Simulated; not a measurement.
A constructed model of the (111) surface of fcc Ag (in the relaxation 3 Ag–Y bonds formed), (√3x√3)R30° layer of Y, one a cell, on the site that continues the host's stacking (bottom of the slab: a bare face, its two planes held)

Calculation: PBE (plane waves to 420 eV, PAW).

Set-up: 19 atoms, 15.0 Å thick at the start with caps and adatoms; mesh 9x9x1; 0.1 eV smearing; dipole correction on; 6 atoms held, the rest relaxed; start symmetry kept, larger cells not searched; no spin, no spin-orbit, no U. It is one candidate, not shown to be the stable structure of the face.

- work function of the top face = 3.03 eV
- energy released by relaxation = 0.75 eV
- cost = about 9 core-minutes (a rough figure)
